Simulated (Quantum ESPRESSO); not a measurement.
## Input and output of a self-consistent single point for InSb (F-43m, 2 atoms in the cell) (Quantum ESPRESSO)

Method: PBE, SSSP 1.1.2 efficiency (PBE) pseudopotentials (plane waves; Quantum ESPRESSO).

This input was run:

```fortran
&CONTROL
  calculation = 'scf'
  outdir = './tmp/'
  pseudo_dir = './'
  tprnfor = .true.
  tstress = .true.
/
&SYSTEM
  ibrav = 2
  celldm(1) = 12.5374749012
  nat = 2
  ntyp = 2
  ecutwfc = 55
  ecutrho = 440
  occupations = 'smearing'
  smearing = 'fd'
  degauss = 0.0073499
/
&ELECTRONS
  conv_thr = 1.0e-11
/
ATOMIC_SPECIES
In   114.8180  In.pbe-dn-rrkjus_psl.0.2.2.UPF
Sb   121.7600  sb_pbe_v1.4.uspp.F.UPF
ATOMIC_POSITIONS {crystal}
In    0.0000000000    0.0000000000    0.0000000000
Sb    0.2500000000    0.2500000000    0.2500000000
K_POINTS {automatic}
7 7 7  0 0 0
```

Output (repeated stretches shortened):

```
     file In.pbe-dn-rrkjus_psl.0.2.2.UPF: wavefunction(s)  5S renormalized
     G-vector sticks info
     --------------------
     sticks:   dense  smooth     PW     G-vecs:    dense   smooth      PW
     Sum        2383    1189    349                76753    27221    4285

     bravais-lattice index     =            2
     lattice parameter (alat)  =      12.5375  a.u.
     unit-cell volume          =     492.6860 (a.u.)^3
     number of atoms/cell      =            2
     number of atomic types    =            2
     number of electrons       =        28.00
     number of Kohn-Sham states=           18
     kinetic-energy cutoff     =      55.0000  Ry
     charge density cutoff     =     440.0000  Ry
     scf convergence threshold =      1.0E-11
     mixing beta               =       0.7000
     number of iterations used =            8  plain     mixing
     Exchange-correlation=  SLA  PW   PBX  PBC
                           (   1   4   3   4   0   0   0)

     crystal axes: (cart. coord. in units of alat)
               a(1) = (  -0.500000   0.000000   0.500000 )
               a(2) = (   0.000000   0.500000   0.500000 )
               a(3) = (  -0.500000   0.500000   0.000000 )

     reciprocal axes: (cart. coord. in units 2 pi/alat)
               b(1) = ( -1.000000 -1.000000  1.000000 )
               b(2) = (  1.000000  1.000000  1.000000 )
               b(3) = ( -1.000000  1.000000 -1.000000 )

     ./In.pbe-dn-rrkjus_psl.0.2.2.UPF
     Pseudo is Ultrasoft + core correction, Zval = 13.0
     Using radial grid of 1241 points,  6 beta functions with:
     Q(r) pseudized with 0 coefficients

     ./sb_pbe_v1.4.uspp.F.UPF
     Pseudo is Ultrasoft + core correction, Zval = 15.0
     Using radial grid of  891 points,  6 beta functions with:
     Q(r) pseudized with  8 coefficients,  rinner =    1.350   1.350   1.350
                                                       1.350   1.350

     atomic species   valence    mass     pseudopotential
     In               13.00   114.81800     In( 1.00)
     Sb               15.00   121.76000     Sb( 1.00)

     24 Sym. Ops. (no inversion) found

   Cartesian axes

     site n.     atom                  positions (alat units)
         1        In     tau(   1) = (   0.0000000   0.0000000   0.0000000  )
         2        Sb     tau(   2) = (  -0.2500000   0.2500000   0.2500000  )

     number of k points=    20  Fermi-Dirac smearing, width (Ry)=  0.0073
                       cart. coord. in units 2pi/alat
        k(    1) = (   0.0000000   0.0000000   0.0000000), wk =   0.0058309
        k(    2) = (  -0.1428571   0.1428571  -0.1428571), wk =   0.0466472
        k(    3) = (  -0.2857143   0.2857143  -0.2857143), wk =   0.0466472
   [... 17 lines left out ...]

     Dense  grid:    76753 G-vectors     FFT dimensions: (  60,  60,  60)

     Smooth grid:    27221 G-vectors     FFT dimensions: (  45,  45,  45)

     Initial potential from superposition of free atoms

     starting charge      26.9963, renormalised to      28.0000

     Self-consistent Calculation

     iteration #  1     ecut=    55.00 Ry     beta= 0.70
     Davidson diagonalization with overlap
     ethr =  1.00E-02,  avg # of iterations =  4.6

     total energy              =    -329.62855465 Ry
     estimated scf accuracy    <       0.53831947 Ry

     iteration #  2     ecut=    55.00 Ry     beta= 0.70
     Davidson diagonalization with overlap
     ethr =  1.92E-03,  avg # of iterations =  2.0

     total energy              =    -329.80429611 Ry
     estimated scf accuracy    <       0.04286770 Ry

     iteration #  3     ecut=    55.00 Ry     beta= 0.70
     Davidson diagonalization with overlap
     ethr =  1.53E-04,  avg # of iterations =  2.0

     total energy              =    -329.81209411 Ry
     estimated scf accuracy    <       0.00121713 Ry

   [... 6 blocks of this kind left out ...]

     iteration # 10     ecut=    55.00 Ry     beta= 0.70
     Davidson diagonalization with overlap
     ethr =  3.21E-11,  avg # of iterations =  4.7

     total energy              =    -329.81266633 Ry
     estimated scf accuracy    <          2.4E-09 Ry

     iteration # 11     ecut=    55.00 Ry     beta= 0.70
     Davidson diagonalization with overlap
     ethr =  8.42E-12,  avg # of iterations =  2.4

     End of self-consistent calculation

          k = 0.0000 0.0000 0.0000 (  3383 PWs)   bands (ev):

   -21.9948 -21.9948 -21.9948 -21.9831 -21.9831  -7.9828  -7.9828  -7.9828
    -7.9165  -7.9165  -3.7910   5.9062   6.4997   6.4997   6.4997   9.4784
     9.4784   9.4784

          k =-0.1429 0.1429-0.1429 (  3404 PWs)   bands (ev):

   -21.9948 -21.9947 -21.9947 -21.9830 -21.9830  -7.9895  -7.9796  -7.9796
    -7.9167  -7.9167  -3.6264   4.3383   6.2706   6.2706   7.2692   9.8045
     9.8045   9.9009

   [... 18 blocks of this kind left out ...]

     the Fermi energy is     6.6218 ev

!    total energy              =    -329.81266634 Ry
     estimated scf accuracy    <          4.9E-12 Ry
     smearing contrib. (-TS)   =      -0.00027214 Ry
     internal energy E=F+TS    =    -329.81239420 Ry

     The total energy is F=E-TS. E is the sum of the following terms:
     one-electron contribution =    -171.99821817 Ry
     hartree contribution      =     102.88414225 Ry
     xc contribution           =     -91.66980957 Ry
     ewald contribution        =    -169.02850871 Ry

     convergence has been achieved in  11 iterations

     Forces acting on atoms (cartesian axes, Ry/au):

     atom    1 type  1   force =     0.00000000    0.00000000   -0.00000000
     atom    2 type  2   force =     0.00000000    0.00000000    0.00000000

     Total force =     0.000000     Total SCF correction =     0.000000

          total   stress  (Ry/bohr**3)                   (kbar)     P=        0.23
   0.00000159  -0.00000000   0.00000000            0.23       -0.00        0.00
  -0.00000000   0.00000159   0.00000000           -0.00        0.23        0.00
   0.00000000  -0.00000000   0.00000159            0.00       -0.00        0.23

   JOB DONE.
```

The run converged in 11 iterations.

The starting cell comes from a database of computed structures (which also holds hypothetical and non-ambient phases and stackings), without a prior relaxation at this level. Its lattice was rescaled by a random factor within 2.5 % of one. The run gives no clean gap (levels at the Fermi energy touch, overlap or are partly filled at this smearing), which alone does not show that the compound is a metal.

Cost on one core of a shared machine: roughly 30 s.
